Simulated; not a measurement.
A computed series for SiO2: alloy series

Base system: SiO$_{2}$ in the rutile structure (space group P4_2/mnm, No. 136).

Space group P4₂/mnm (No. 136); a = b = 4.236 Å, c = 2.690 Å, α = β = γ = 90.00°

| atom | site | symmetry | x | y | z |
|---|---|---|---|---|---|
| Si | 2a | m.mm | 0.0000 | 0.0000 | 0.0000 |
| O | 4g | m.2m | 0.1930 | 0.1930 | 0.5000 |

The other end (x = 1) is SiS₂ in the rutile structure (space group P4_2/mnm, No. 136; a hypothetical phase, not in the database extracts checked; made of chains): 18.19 Å³/atom, gap zero; this end may not be an ambient phase.

S replaces a fraction x of O; each row is one arrangement (x, atoms in the cell, starting space group or random), fully relaxed.

Calculations: PBE (plane waves to 420 eV, PAW, no spin-orbit coupling).

Candidates:
(a) x(S) = 0.5, 12 atoms, P1
(b) x(S) = 0.5, 12 atoms, Pm
(c) x(S) = 0.625, 12 atoms, Pmm2
(d) x(S) = 0.625, 12 atoms, Pm

Notes on the quantities. deviation of the volume from the linear: Vegard-type) interpolation.

Q: Order them by deviation of the volume from the linear, lowest first.

A: (d) x(S) = 0.625, 12 atoms, Pm (+12.3 %), (b) x(S) = 0.5, 12 atoms, Pm (+18.2 %), (c) x(S) = 0.625, 12 atoms, Pmm2 (+29.8 %), (a) x(S) = 0.5, 12 atoms, P1 (+48.2 %)

Each cell is one ordered arrangement of few atoms, which overstates ordering effects compared with a random alloy. No phonon test of stability was made. The final runs are not spin-polarised. Under x(S) = 0.5, 12 atoms, Pm, x(S) = 0.625, 12 atoms, Pmm2 and x(S) = 0.625, 12 atoms, Pm the cell changed shape so far that it is another structure. A zero or small gap of SiS2 can be the functional's error rather than a property of the material.

The program is a code for electronic structure.
